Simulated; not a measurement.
Take GeTe (space group R3m, No. 160; layered) as the base.

```
GeTe
1.0
    2.09351     1.20869     3.68680
   -2.09351     1.20869     3.68680
    0.00000    -2.41737     3.68680
Ge Te
1 1
Direct
  0.23184   0.23184   0.23184
  0.76816   0.76816   0.76816
```

Cartesian axes are those of the cell as printed.

Level of theory: r2SCAN (PAW; 500 eV plane waves; no spin-orbit coupling).

One thing is altered: the cell is stretched by 1.44 % along y with no lateral relaxation; the atoms relax in the strained cell.

Predict the stress tensor and what it implies for the stiffness.

Stress of the strained cell less that of the base (GPa, compression positive):
```
  -0.27    0.00    0.00
   0.00   -1.27   -0.24
   0.00   -0.24   -0.23
```

Then −Δσ_ii/ε with ε = 0.0144 gives secant stiffness values (nonlinear terms included at this strain): C22 ≈ 88 GPa and C12 ≈ 19 GPa.

No phonon test of stability was made. No dispersion term is included, though the crystal is made of layers, chains or molecules, so its spacings can come out too wide.
